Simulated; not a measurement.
Consider this model of amorphous Cu32Zr18.

```yaml
crystal:
  lattice:
    - [9.15786, -0.48763, 0.33801]
    - [-0.48763, 9.05138, -0.07686]
    - [0.33801, -0.07686, 9.81616]
  atoms:
    - { symbol: Cu, position: [0.31969, 0.25529, 0.20794] }
    - { symbol: Cu, position: [0.42532, 0.98929, 0.56003] }
    - { symbol: Cu, position: [0.49258, 0.08870, 0.30438] }
    - { symbol: Cu, position: [0.18251, 0.88790, 0.77261] }
    - { symbol: Cu, position: [0.95069, 0.54423, 0.02114] }
    - { symbol: Cu, position: [0.54078, 0.37102, 0.28124] }
    - { symbol: Cu, position: [0.91592, 0.84324, 0.41291] }
    - { symbol: Cu, position: [0.37901, 0.43572, 0.61973] }
    - { symbol: Cu, position: [0.88621, 0.08029, 0.08102] }
    - { symbol: Cu, position: [0.65634, 0.47552, 0.05919] }
    - { symbol: Cu, position: [0.97419, 0.78880, 0.64625] }
    - { symbol: Cu, position: [0.32971, 0.21845, 0.46150] }
    - { symbol: Cu, position: [0.46297, 0.61802, 0.21297] }
    - { symbol: Cu, position: [0.08686, 0.32437, 0.91575] }
    - { symbol: Cu, position: [0.72178, 0.91062, 0.92337] }
    - { symbol: Cu, position: [0.81556, 0.30277, 0.94412] }
    - { symbol: Cu, position: [0.47462, 0.88587, 0.12987] }
    - { symbol: Cu, position: [0.11694, 0.40324, 0.15959] }
    - { symbol: Cu, position: [0.85906, 0.33596, 0.70317] }
    - { symbol: Cu, position: [0.59216, 0.36112, 0.79603] }
    - { symbol: Cu, position: [0.51448, 0.61780, 0.74466] }
    - { symbol: Cu, position: [0.10971, 0.30358, 0.60136] }
    - { symbol: Cu, position: [0.03142, 0.89353, 0.18190] }
    - { symbol: Cu, position: [0.97521, 0.81456, 0.94129] }
    - { symbol: Cu, position: [0.54636, 0.83625, 0.37012] }
    - { symbol: Cu, position: [0.00123, 0.63253, 0.25829] }
    - { symbol: Cu, position: [0.13246, 0.02268, 0.56299] }
    - { symbol: Cu, position: [0.87752, 0.12054, 0.54321] }
    - { symbol: Cu, position: [0.76000, 0.03855, 0.32078] }
    - { symbol: Cu, position: [0.66970, 0.11362, 0.76112] }
    - { symbol: Cu, position: [0.54732, 0.68616, 0.97966] }
    - { symbol: Cu, position: [0.36707, 0.72016, 0.57458] }
    - { symbol: Zr, position: [0.63116, 0.24774, 0.52344] }
    - { symbol: Zr, position: [0.06209, 0.14833, 0.32863] }
    - { symbol: Zr, position: [0.93585, 0.52260, 0.49958] }
    - { symbol: Zr, position: [0.25284, 0.49540, 0.38838] }
    - { symbol: Zr, position: [0.56000, 0.15592, 0.03200] }
    - { symbol: Zr, position: [0.14164, 0.57211, 0.74997] }
    - { symbol: Zr, position: [0.79041, 0.60274, 0.81382] }
    - { symbol: Zr, position: [0.24661, 0.85243, 0.35902] }
    - { symbol: Zr, position: [0.61754, 0.57849, 0.46774] }
    - { symbol: Zr, position: [0.33143, 0.18319, 0.74777] }
    - { symbol: Zr, position: [0.95889, 0.07371, 0.79975] }
    - { symbol: Zr, position: [0.82454, 0.34363, 0.23026] }
    - { symbol: Zr, position: [0.44459, 0.88424, 0.83843] }
    - { symbol: Zr, position: [0.75864, 0.75899, 0.16440] }
    - { symbol: Zr, position: [0.68939, 0.87059, 0.60641] }
    - { symbol: Zr, position: [0.36620, 0.42852, 0.97796] }
    - { symbol: Zr, position: [0.22188, 0.70230, 0.05480] }
    - { symbol: Zr, position: [0.21939, 0.06400, 0.02093] }
```

Computed with PBE, scalar-relativistic without spin-orbit coupling (plane waves to 420 eV, PAW). Neutral PBE cell, which sets pressure and energy: sampling: a 2×2×2 Γ-centred mesh; Fermi-Dirac width 0.1 eV; no spin polarisation.

Preparation: random packing, a CHGNet melt and quench, and a DFT relaxation. The hot cell started wider than the set density and was brought back towards it in steps. It is the lowest in DFT energy of 3 quenches. It is a model cell: composition and starting density were chosen by hand, and all elements were melted together. No dispersion term was used. Its density started from a set value of 7.50 and ended at 7.53 g/cm³. The simulated quench (nominally 170 K/ps over its main leg) is rapid and tends to freeze in more defects than a deposited or slowly cooled glass has. A cell of this size samples the disorder only roughly. Volume and shape were free in the relaxation.

Q: Give the pressure and the spacing of the highest filled and lowest empty levels.

A: 
```yaml
Pressure on a 2×2×2 Γ-centred mesh: 0.3 kbar
Largest force and stress component on that mesh (the relaxation ran on one k-point at (1/4, 1/4, 1/4)): 0.19 eV/Å and 0.2 GPa
Gap on a 2×2×2 Γ-centred mesh (PBE): none (a metal; the highest filled and lowest empty bands overlap by 0.03 eV)
```

Neighbours within Cu-Cu 3.24 Å, Cu-Zr 3.38 Å, Zr-Zr 4.00 Å count as bonded.
